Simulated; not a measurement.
Consider the energy of the reaction as written. Reaction: B (R-3m) + As (R-3m) → cell A. Negative: the products are lower in energy.

Cell A: a sheet of composition BAs built on BAs (zinc blende, F-43m) (111), with 1 atoms on that crystal's sites, 2 atoms, hexagonal cell of 3.37 Å (9.8 Å²), symmetry P-6m2 within 0.02 Å, 0.0 Å thick under 16 Å of vacuum, in-plane vectors held at the crystal's; planes from bottom to top: BAs, all atoms in one plane; spin state with PBE: run without spin, k-point mesh 10×10×1.
```
AsB
1.0
    3.36895     0.00000     0.00000
   -1.68447     2.91759     0.00000
    0.00000     0.00000    16.00000
B As
1 1
Direct
  0.00000   0.00000   0.50000
  0.66667   0.33333   0.50000
```

Reference: B (R-3m), 12 atoms in the cell, k-point mesh 8×8×8 on the run's own vectors. Conventional cell: a = 4.861 Å, b = 4.861 Å, c = 12.461 Å, α = 90.00°, β = 90.00°, γ = 120.00°.

Reference: As (R-3m), 2 atoms in the cell, k-point mesh 12×12×12 on the run's own vectors. Conventional cell: a = 3.784 Å, b = 3.784 Å, c = 10.102 Å, α = 90.00°, β = 90.00°, γ = 120.00°.

Computed with an electronic-structure code (plane waves, PAW), its PAW set soft_1, cutoff 420 eV, 500 eV for r2SCAN. The structures are at rest with PBE+D3(BJ), within the held lattices; other levels are single points on them. HSE06 runs on coarser k-point meshes, mended by the PBE difference between the two meshes. Neutral cells; Fermi-Dirac smearing of at most 0.05 eV in the solids, energies taken to zero width. The lattices are those relaxed with PBE+D3(BJ) or held as stated, so at other levels the solids can be strained, which adds to the spread. A dispersion term (D3(BJ), or D4 for r2SCAN) was computed beside these levels and is taken off wherever the name lacks it. Nuclei at rest; no vibrational terms. No structure search was made; lower ones may exist. Cell A has symmetry P-6m2 within 0.02 Å and got no random move, so less symmetric positions, which may lie lower, weren't tried.

### Question
What is the computed value (r2SCAN+D4)?

### Answer
0.75 eV, for B (R-3m) + As (R-3m) → cell A.

### Question
What do the other levels give, and how wide is the spread?

### Answer
```
Level       value (eV)  less r2SCAN+D4
----------  ----------  --------------
PBE               0.69           -0.06
PBE+D3(BJ)        1.07            0.32
r2SCAN            0.59           -0.16
HSE06             0.62           -0.13
```

The levels shown span 0.48 eV, from r2SCAN (0.59) to PBE+D3(BJ) (1.07).

The program is an electronic-structure code.
